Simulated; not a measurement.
**Y2C (R-3m, No. 166)**

These are PBE-D3(BJ) (plane waves, PAW) values and carry that method's errors.

Numerical settings: plane-wave cutoff 500 eV, scalar-relativistic PAW data made under PBE.

Cell (relaxed at this level):

```cif
data_CY2
_chemical_formula_sum 'Y2 C1'
_space_group_name_H-M_alt 'P 1'
_space_group_IT_number 1
_cell_length_a 6.38636
_cell_length_b 6.38636
_cell_length_c 6.38636
_cell_angle_alpha 32.506
_cell_angle_beta 32.506
_cell_angle_gamma 32.506
loop_
_space_group_symop_operation_xyz
  'x, y, z'
loop_
_atom_site_label
_atom_site_type_symbol
_atom_site_fract_x
_atom_site_fract_y
_atom_site_fract_z
_atom_site_occupancy
Y1 Y 0.74085 0.74085 0.74085 1
Y2 Y 0.25915 0.25915 0.25915 1
C1 C 0.00000 0.00000 0.00000 1
```

For Y2C (R-3m, No. 166), the equilibrium volume per atom comes out as 22.30 Å³/atom. The lattice parameter a is 3.575 Å and the c axis length comes out as 18.131 Å.

The computed numbers hold no vibrational or temperature effects.
